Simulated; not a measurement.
Base system: MoSi₂ (space group I4/mmm, No. 139; relaxed with 0.1 eV smearing).

```yaml
crystal:
  lattice:
    - [-1.60843, 1.60843, 3.93738]
    - [1.60843, -1.60843, 3.93738]
    - [1.60843, 1.60843, -3.93738]
  atoms:
    - { symbol: Mo, position: [0.00000, 0.00000, 0.00000] }
    - { symbol: Si, position: [0.33507, 0.33507, 0.00000] }
    - { symbol: Si, position: [0.66493, 0.66493, 0.00000] }
```

Cartesian axes are those of the cell as printed.

Computed with plane-wave PAW DFT at the PBE level (unnamed code 420 eV), without spin-orbit coupling, earlier PAW set.

Strains are applied to the cell and any free atomic positions relax; under biaxial strain the out-of-plane vector relaxes too.

One change was made to it. Results:

```csv
quantity,base,after
energy relative to the base (free energy F),0 meV/atom,+2.8 meV/atom
band gap,zero,zero
```

Task: Which change produced these results?
(A) uniaxial strain ε_xx = +5.48 %
(B) uniaxial strain ε_xx = +0.47 %
(C) biaxial strain +0.84 %, plane normal [001], relaxed out of plane
(D) biaxial strain +3.64 %, plane normal [001], relaxed out of plane

Result: C, biaxial strain +0.84 %, plane normal [001], relaxed out of plane. For comparison, the energy relative to the base in the other runs: uniaxial strain ε_xx = +5.48 % gives +45 meV/atom; biaxial strain +3.64 %, plane normal [001], relaxed out of plane gives +48 meV/atom; uniaxial strain ε_xx = +0.47 % gives +0.4 meV/atom.

No phonon test of stability was made. All final runs are without spin polarisation.
